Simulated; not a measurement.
**By hand: formation energy of GaSb (P6₃/mmc) from the elements**

Subject: the formation energy of GaSb (P6₃/mmc) from the elements. Reaction: Ga (Cmce) + Sb (R-3m) → GaSb (P6₃/mmc). A negative value means that the right-hand side lies lower. The value is per atom of the solid.

GaSb (P6₃/mmc), 4 atoms in the cell; this is a structure built by hand that this text hasn't matched to a measured one. Conventional cell: a = b = 4.7406 Å, c = 5.7600 Å, α = β = 90.00°, γ = 120.00°.

Method: PAW, neutral cells at 0 K with nuclei at rest, on structures from PBE+D3(BJ). The program runs with its default PAW set. Other levels take these structures. The lattices are those relaxed with PBE+D3(BJ), so at other levels the solids can be strained, which adds to the spread. The runs are scalar-relativistic, without spin-orbit coupling.

Total energies of the cells in eV, at zero smearing width. They compare only within one column; the weights balance every element.

```csv
cell,atoms,weight,r2SCAN+D4,RPBE
GaSb (P6₃/mmc),4,+2,-20578.94715,-20563.18376
Ga (Cmce),4,−1,-15161.69012,-15154.31968
Sb (R-3m),2,−2,-12998.57270,-12986.30524
```

r2SCAN+D4: 2 × (-20578.94715) − (-15161.69012) − 2 × (-12998.57270) = 0.941 eV; dividing by 8 atoms gives 0.12 eV/atom.

RPBE: 2 × (-20563.18376) − (-15154.31968) − 2 × (-12986.30524) = 0.563 eV; dividing by 8 atoms gives 0.07 eV/atom.

What follows from the r2SCAN+D4 value: A formula unit of GaSb has 2 atoms, so it forms with 0.1177 × 2 = 0.235 eV, or 22.7 kJ/mol at 96.485 kJ/mol per eV.
